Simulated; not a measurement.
cubic perovskite BaHfO3, (001) cell, strained to SrHfO3 (untilted and non-polar, as the cell's symmetry holds it, where a distortion can lie lower; held in plane at the lattice of SrHfO3): strain -1.33 and -1.33 % in plane, +0.71 % along the normal after relaxing.

```yaml
crystal:
  lattice:
    - [4.15038, 0.00000, 0.00000]
    - [0.00000, 4.15038, 0.00000]
    - [0.00000, 0.00000, 4.23608]
  atoms:
    - { symbol: Ba, position: [0.00000, 0.00000, 0.00000] }
    - { symbol: O, position: [0.50000, 0.50000, 0.00000] }
    - { symbol: Hf, position: [0.50000, 0.50000, 0.50000] }
    - { symbol: O, position: [0.50000, 0.00000, 0.50000] }
    - { symbol: O, position: [0.00000, 0.50000, 0.50000] }
```

Methods: PBE (plane waves to 420 eV, PAW); r2SCAN (plane waves to 500 eV, PAW); PBE with spin-orbit coupling (plane waves to 420 eV, PAW); HSE06 (plane waves to 420 eV, PAW). Geometries and values that name no level are of the first. Values not marked SOC have no spin–orbit coupling; PBE gaps are too small against experiment. Its k-point mesh 8×8×7, Fermi–Dirac width 0.01 eV. HSE06 ran on meshes of its own (5×5×5); its edges and gaps are taken over the mesh and over extra points off it, mostly where PBE has its edges.

All levels ran on one geometry.

```tsv
level	mesh	gap (eV)	valence edge over the mean potential (eV)	conduction edge (eV)
PBE	8×8×7	3.60	4.33	7.94
r2SCAN	8×8×7	4.13	4.00	8.13
HSE06	5×5×5	(withheld)	(withheld)	(withheld)
PBE+SOC	8×8×7	3.52	4.33	7.85
```

**Question.** Fill in the missing entries.

**Answer.** 
- HSE06, gap (eV): 5.12
- HSE06, valence edge over the mean potential (eV): 3.28
- HSE06, conduction edge (eV): 8.40
